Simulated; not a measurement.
## Response to strain in Ti

Take Ti in the hcp (Mg type) structure (space group P6_3/mmc, No. 194; relaxed with 0.1 eV smearing) as the base.

```yaml
crystal:
  lattice:
    - [2.93639, 0.00000, 0.00000]
    - [-1.46820, 2.54299, 0.00000]
    - [0.00000, 0.00000, 4.64022]
  atoms:
    - { symbol: Ti, position: [0.66667, 0.33333, 0.75000] }
    - { symbol: Ti, position: [0.33333, 0.66667, 0.25000] }
```

Cartesian axes are those of the cell as printed.

Strains are applied to the cell and any free atomic positions relax.

Method: r2SCAN, no SOC.

Candidates:
(a) uniaxial strain ε_zz = +1.00 %
(b) uniaxial strain ε_zz = +0.50 %
(c) uniaxial strain ε_zz = +2.00 %
(d) uniaxial strain ε_zz = +1.50 %
(e) uniaxial strain ε_zz = +2.50 %

Notes on the quantities. energy relative to the base: free energy F.

Problem. Order them by energy relative to the base, highest first.

Solution. (e) uniaxial strain ε_zz = +2.50 % (+6.4 meV/atom), (c) uniaxial strain ε_zz = +2.00 % (+4.1 meV/atom), (d) uniaxial strain ε_zz = +1.50 % (+2.3 meV/atom), (a) uniaxial strain ε_zz = +1.00 % (+1.0 meV/atom), (b) uniaxial strain ε_zz = +0.50 % (+0.3 meV/atom)

Whether these cells are dynamically stable was not tested. The final runs are not spin-polarised.
